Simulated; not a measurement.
A run: SnS with a change (pressure 22.5 GPa); PBE-D3(BJ), no spin-orbit coupling.

Input:

Input:
```yaml
crystal:
  lattice:
    - [10.459745503, 0, 0]
    - [0, 3.8026151733, 0]
    - [0, 0, 3.8461016915]
  atoms:
    - { symbol: Sn, position: [0.6157783908, 0.75, 0.5002764981] }
    - { symbol: Sn, position: [0.8842216092, 0.25, 0.0002764981] }
    - { symbol: Sn, position: [0.3842216092, 0.25, 0.4997235019] }
    - { symbol: Sn, position: [0.1157783908, 0.75, 0.9997235019] }
    - { symbol: S, position: [0.3591274923, 0.75, 0.9998929982] }
    - { symbol: S, position: [0.1408725077, 0.25, 0.4998929982] }
    - { symbol: S, position: [0.6408725077, 0.25, 0.0001070018] }
    - { symbol: S, position: [0.8591274923, 0.75, 0.5001070018] }
basis: { ecutwfc: 420, ecutrho_ratio: 4, xc_grid: 2, fft_grid_basis: typed }
kpoints: { mp_grid: { grid: [3, 8, 8] } }
hamiltonian:
  xc: pbe
  dispersion: d3bj
  pseudopotentials: { kind: paw }
scf: { occupations: { method: fermi_dirac, width: 0.05 } }
relax: { f_tol: 0.01, max_steps: 60, cell: { stress_tol: 0.02, p_target: 22.5 } }
output: { forces: true, stress: true }
checkpoint: { write: state.ck, write_every: 1000 }
```

Output (explanatory and most iteration lines left out):

```
Relaxation: its limit of steps is 60 (relax.max_steps)
Pseudopotential: Sn, paw, valence charge 14
Pseudopotential: S, paw, valence charge 6
Crystal: 8 atoms, lattice volume = 152.976 Å³
Basis set: ecut = 420 eV, 2999 PW (Γ), exchange–correlation on 144×54×54 points (8 copies of the dense FFT grid, shifted against one another)
Bands: 48, of which v1, the nominal top of the filled ones, is band 40 counted from 1 (39 counted from 0)
Symmetry: 8 space group operations
Space group: Pnma (ITA 62), of the structure as read, at distance tolerance 5.3e-5 Å
k-points: 50 of 192
Functional: x = pbe(κ = 0.804, μ = 0.2195149727645171), c = pbe(β = 0.06672455060314922)
SCF iter   1: F=—  HF=-27710.067187 eV  |F-HF|=—  |Δ(HF+E_count)|=         —  Δρ=2.49e-3  dr2=7.08e-3  ethr=1.77e-3  ⟨swp⟩=7.5  Hψ=10225  notcnv=0  defer=5
SCF iter   2: F=—  HF=-27710.061785 eV  |F-HF|=—  |Δ(HF+E_count)|=   5.40e-3  Δρ=1.42e-3  dr2=3.18e-3  ethr=8.84e-6  ⟨swp⟩=2.0  Hψ=4599  notcnv=0  defer=16
SCF 1 converged in 7 iterations: F = -27710.062063 eV  dr2 = 4.01e-8
relax step   1: F+E_penalty+E_count = -27710.06206260 eV  Δ(F+E_penalty+E_count) = +0.000e0 eV  max|allowed force component| = 4.757e-4 eV/Å  Δτ_max = 0.0000 Å  P = +14.998 GPa  Ω = 152.976 Å³  (7 SCF iters, dr2 threshold 1.00e-7 eV, accepted)
[... steps on the carried basis left out ...]
relax step   7: F+E_penalty+E_count = -27709.07024983 eV  Δ(F+E_penalty+E_count) = +3.221e-3 eV  max|allowed force component| = 3.554e-3 eV/Å  Δτ_max = 0.0000 Å  P = +22.501 GPa  Ω = 144.416 Å³  stress off target by 1.67e-2 GPa  SCF on the basis re-selected at this cell (its energy is not comparable with the rows above)  (5 SCF iters)
SCF converged after 5 iterations
Free energy (F): -27709.070250 eV
Internal energy: -27709.067045 eV  (E = F + TS)
E sigma→0 (E₀):  -27709.068647 eV
Entropy (-TS):   -0.003205 eV (-0.401 meV/atom)
Fermi energy:    13.439670 eV
  E_disp       = -3.660755  (pairwise vdW)
--- Forces (eV/Å), atoms counted from 1 ---
  atom   1  Sn     0.00011950    -0.00000000    -0.00024461
  atom   2  Sn    -0.00011950    -0.00000000    -0.00024461
  atom   3  Sn    -0.00011950    -0.00000000     0.00024461
  atom   4  Sn     0.00011950    -0.00000000     0.00024461
  atom   5  S      0.00355378     0.00000000    -0.00021848
  atom   6  S     -0.00355378     0.00000000    -0.00021848
  atom   7  S     -0.00355378     0.00000000     0.00021848
  atom   8  S      0.00355378     0.00000000     0.00021848
--- Stress (GPa, compression-positive) ---
       22.516675       0.000000       0.000000
        0.000000      22.502204       0.000000
        0.000000       0.000000      22.484446
  P = ⅓ Tr σ = 22.5011 GPa (225.011 kbar)
--- Relaxed structure (6 steps of the walk, 5 accepted, 1 SCFs on fresh bases) ---
  cell:  # Å, volume = 144.4163 Å³
    - [10.230468710416623, 0.0, 0.0]
    - [0.0, 3.723201097105474, 0.0]
    - [0.0, 0.0, 3.791439556711283]
  atoms:
    - { symbol: Sn, position: [0.6152094970279511, 0.75, 0.5000956115778751] }
    - { symbol: Sn, position: [0.8847905029720489, 0.25, 9.561157787521872e-5] }
    - { symbol: Sn, position: [0.3847905029720488, 0.25, 0.4999043884221247] }
    - { symbol: Sn, position: [0.11520949702795116, 0.75, 0.9999043884221247] }
    - { symbol: S, position: [0.36116693777173386, 0.75, 0.9999671720310921] }
    - { symbol: S, position: [0.13883306222826614, 0.25, 0.4999671720310921] }
    - { symbol: S, position: [0.6388330622282662, 0.25, 3.28279689077634e-5] }
    - { symbol: S, position: [0.861166937771734, 0.75, 0.5000328279689078] }
```

A case with no gap was solved on a k-mesh chosen for an insulator, which is coarse for it. Load acts through the strain it causes; cell and atoms are relaxed under it. No phonon test of stability was made. No other phases were tried under pressure. All final runs are without spin polarisation. Along this pressure series the structure jumps between pressure 9 GPa and pressure 15 GPa; cells beyond that are another form of it. The cell was made from SnS in the GeS type structure (space group Pnma, No. 62) by this change: pressure 22.5 GPa.
